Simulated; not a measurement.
(Si,C)3N4: C3N8Si3

A 28-atom cell of (Si,C)3N4 started in the beta-Si3N4 type structure, site fractions Si 0.500, C 0.500, short-range order 0.00 in the first shell of the mixed sites (0 is random, a negative value favours unlike neighbours), space group P1 at the end.

Levels used, each named beside its values: PBE (plane waves to 420 eV, PAW); HSE06 (plane waves to 420 eV, PAW). Geometries and values that name no level are of the first. Spin–orbit coupling is left out; PBE gaps are too small against experiment. Its k-point mesh 4×4×4, Fermi–Dirac width 0.01 eV. HSE06 ran on meshes of its own (3×3×3); its edges and gaps are taken over the mesh and over extra points off it, mostly where PBE has its edges.

| Item | Result |
|---|---|
| volume per atom | 9.39 Å³ |
| N–Si bonds | 1.757 Å on average, from 1.660 to 1.874 (24) |
| C–N bonds | 1.396 Å on average, from 1.248 to 1.539 (19) |
| check of the structure type | not passed: over a tenth of the atoms count other neighbours than the ideal type within 1.2 times their shortest bond (scaled by covalent radii), so no mixing enthalpy is given |
| PBE gap over the mesh and listed points off it | 1.99 eV |
| HSE06 gap (3×3×3 mesh) | 3.18 eV |

```xyz
28
Lattice="-0.0976 0.0571 5.6951 7.5245 -0.2932 -0.1288 -4.0132 6.2965 0.1345" Properties=species:S:1:pos:R:3 pbc="T T T"
C     -2.3552     5.4076     2.3790
C     -1.7142     4.8797     4.5305
Si     5.1829     0.7354     0.7182
Si     5.1604     0.9138     3.4458
Si     2.0399     1.2942     0.8327
Si     2.0193     1.5008     3.6230
C      0.9365     4.7210     2.6806
C      1.9060     5.0004     4.8760
C     -0.1574     2.5871     2.1981
Si    -0.3394     2.6937     5.0908
Si     3.9022     3.5044     0.5282
C      4.1831     3.2627     3.4426
N      0.0587     4.0016     2.0396
N     -0.6163     4.4187     4.9048
N      3.7307     1.7569     0.6589
N      3.7092     1.9557     3.4701
N      4.5001     3.8795     2.2640
N      4.6488     3.7778     4.5902
N     -0.9487     2.1150     0.9690
N     -0.9444     2.1929     3.4602
N     -2.2254     5.8982     1.1947
N     -1.9377     5.9610     3.5967
N      5.0486    -0.2091     2.1578
N      5.2951    -0.0087     4.8842
N      1.1758     1.9248     2.2077
N      1.1999     1.8860     5.0803
N      2.5882     4.4834     0.2639
N      1.7458     4.3109     3.7246
```
